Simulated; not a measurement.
**By hand: energy of configuration A over configuration B**

Consider the energy of configuration A over configuration B. The value is E(A) − E(B).

A: a supercell of 108 sites of Al (fcc, Fm-3m) with O off the lattice sites (4 Al at 1.90 Å); spin state with PBE: run without spin.

B: a supercell of 108 sites of Al (fcc, Fm-3m) with O off the lattice sites (6 Al at 2.12 Å); spin state with PBE: run without spin.

Setting: static, neutral cells (PAW) whose structures rest at the PBE level. The program runs with its default PAW set. Other levels take these structures. The lattices are those relaxed with PBE, so at other levels the solids can be strained, which adds to the spread. Larger cells are relaxed from a start prepared with the learned potential CHGNet, on a coarser mesh till forces fall under 0.03 eV/Å, which some starts already meet. A dispersion term (D3(BJ), or D4 for r2SCAN) was computed beside these levels and is taken off wherever the name lacks it. Cell A has symmetry P-43m within 0.02 Å and got no random move, so less symmetric positions, which may lie lower, weren't tried. Cell B has symmetry Pm-3m within 0.02 Å and got no random move, so less symmetric positions, which may lie lower, weren't tried.

Total energies of the cells in eV, at zero smearing width. They compare only within one column; the weights balance every element.

```json
[
 {"cell": "A: Al:O_i", "atoms": "109", "weight": "+1", "r2SCAN": "-58932.95960", "LDA": "-55946.23262"},
 {"cell": "B: Al:O_i", "atoms": "109", "weight": "−1", "r2SCAN": "-58931.22909", "LDA": "-55944.71552"}
]
```

r2SCAN: (-58932.95960) − (-58931.22909) = -1.731 eV.

LDA: (-55946.23262) − (-55944.71552) = -1.517 eV.

What follows from the r2SCAN value: With equal degeneracies and no entropy terms, the ratio of A to B in equilibrium is exp(−ΔE/k_BT) with ΔE = -1.731 eV: 1.2×10^29 at 300 K and 5.3×10^8 at 1000 K.
